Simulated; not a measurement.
Work function of faces of fcc Au in PBE and in r2SCAN, in the program (plane waves, PAW). Symmetric slabs relaxed with PBE from ideal cuts in 1x1 cells (the lowest computed cut and spin start of each face; real faces may reconstruct in larger cells); r2SCAN values are single points on them, with the bulk at the same level. No spin-orbit coupling, no U.

```tsv
face	PBE (eV)	r2SCAN (eV)
(100)	5.09	5.11
(110)	5.01	5.01
(111)	5.19	5.21
(210)	4.99	4.99
(211)	5.08	5.08
(221)	5.06	5.06
(310)	5.00	?
(311)	5.05	5.05
(320)	4.92	4.92
```

Q: Fit a straight line y = a·x + b by least squares to the 8 complete rows (x: PBE (eV); y: r2SCAN (eV)).

A: the means are x̄ = 5.0488 and ȳ = 5.0537; Σ(x − x̄)² = 0.044288 and Σ(x − x̄)(y − ȳ) = 0.047938, so a = 1.082 and b = ȳ − a·x̄ = -0.411. The largest residual is 0.012.

Q: What does the line predict for the withheld row, (310), and what did the calculation give?

A: the line gives 5.00; the calculation gave 5.00, a miss of 0.00, of the size of the fitted rows' scatter and rounding.

The program is a code for electronic structure.
